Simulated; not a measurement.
Take KNbO3 (space group P4mm, No. 99; a = 3.9695 Å, c = 4.0668 Å) as the base.

One thing is altered: a hydrostatic pressure of 5 GPa.

Levels (PAW): PBEsol (420 eV, spin-orbit coupling left out); r2SCAN (500 eV, without spin-orbit coupling); HSE06 (420 eV, no spin-orbit coupling).

At the geometry relaxed with PBEsol, these levels gave the following band gaps, in shuffled order: (a) 2.95 eV, (b) 2.05 eV, (c) 1.60 eV.

Q: Match each gap to its level.

A: (a) HSE06; (b) r2SCAN; (c) PBEsol.

Single points use the geometry relaxed with PBEsol. HSE06 was sampled on its mesh, a few special points and the semilocal edge points, so its gap is an upper bound. Load acts through the strain it causes; cell and atoms are relaxed under it. No phonon test of stability was made. No other phases were tried under pressure. This is not the structure that KNbO3 has at room temperature and ambient pressure.
